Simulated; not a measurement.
SiH3 on the 1x1 (110) surface of bcc Mo, one in a 2x2 cell, energies for each (28.3 Å²). Energies are against SiH4(g) − ½ H2(g), without zero-point or thermal terms; each row is named by its start. No converged result for: 2 more starts.

All values below come from PBE (plane waves to 420 eV, PAW).

Set-up: 20 atoms, 6.5 Å thick at the start under the adsorbate (thin: gaps and levels are the slab's own); mesh 6x6x1; 0.1 eV smearing; dipole correction on; 8 atoms held, the rest relaxed; each run with such symmetry as its start has; no spin, no spin-orbit, no U, no dispersion correction.

A negative adsorption energy means that the adsorbate is more stable on the surface than in its reference. Both starts end in the same place, where SiH3 is partly activated: two of its Si–H bonds are stretched to 1.73 Å, while the third is 1.50 Å. Heights count from the host atoms within 0.3 Å of the top one.

| starting site | E_ads (eV) | height (Å) | nearest host atom (Å) | bonded to | Δ work function (eV) | lateral drift (Å) |
|---|---|---|---|---|---|---|
| hollow Mo-Mo-Mo | -2.07 | 1.90 | Mo 2.51 | 3 Mo | -0.22 | 0.1 |
| bridge Mo-Mo (span 2.7 Å) | -2.07 | 1.90 | Mo 2.51 | 3 Mo | -0.23 | 1.0 |
